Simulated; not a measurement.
The parent structure is ZnS in the wurtzite structure (space group P6_3mc, No. 186; a = 3.7823 Å, c = 6.2079 Å).

Structures relaxed with PBEsol (PAW, scalar-relativistic without spin-orbit coupling), earlier PAW set.

Base:

Simulated powder pattern, Cu Kα1, λ = 1.54056 Å (kinematic, ideal powder, no thermal factors, no anomalous dispersion; the 10 strongest lines at most, above 2 %, up to 2θ = 90°):

```json
[
 {"2θ (°)": "27.20", "I/Imax (%)": "90", "hkl": "(100)"},
 {"2θ (°)": "28.74", "I/Imax (%)": "58", "hkl": "(002)"},
 {"2θ (°)": "30.84", "I/Imax (%)": "100", "hkl": "(101)"},
 {"2θ (°)": "39.98", "I/Imax (%)": "35", "hkl": "(102)"},
 {"2θ (°)": "48.07", "I/Imax (%)": "70", "hkl": "(110)"},
 {"2θ (°)": "52.25", "I/Imax (%)": "71", "hkl": "(103)"},
 {"2θ (°)": "56.97", "I/Imax (%)": "47", "hkl": "(112)"},
 {"2θ (°)": "58.21", "I/Imax (%)": "16", "hkl": "(201)"},
 {"2θ (°)": "73.71", "I/Imax (%)": "24", "hkl": "(203)"},
 {"2θ (°)": "83.13", "I/Imax (%)": "17", "hkl": "(105)"}
]
```

One thing is altered: full substitution Zn → Ti; the structure is relaxed again.

After the change:

Simulated powder pattern, Cu Kα1, λ = 1.54056 Å (kinematic, ideal powder, no thermal factors, no anomalous dispersion; the 10 strongest lines at most, above 2 %, up to 2θ = 90°):

| 2θ (°) | I/Imax (%) | hkl |
|---|---|---|
| 24.93 | 36 | (002) |
| 30.06 | 71 | (100) |
| 32.63 | 100 | (101) |
| 39.44 | 15 | (102) |
| 49.02 | 94 | (103) |
| 53.38 | 48 | (110) |
| 59.78 | 15 | (112) |
| 63.98 | 12 | (201) |
| 75.39 | 24 | (203) |
| 77.07 | 11 | (114) |

The indices refer to each structure's own conventional cell; one index is shown for lines that coincide.

No phonon test of stability was made. As relaxed here, TiS is a hypothetical phase, not in the database extracts checked. The final runs are not spin-polarised. TiS changed shape or symmetry markedly on relaxing and may have left the parent's structure type.
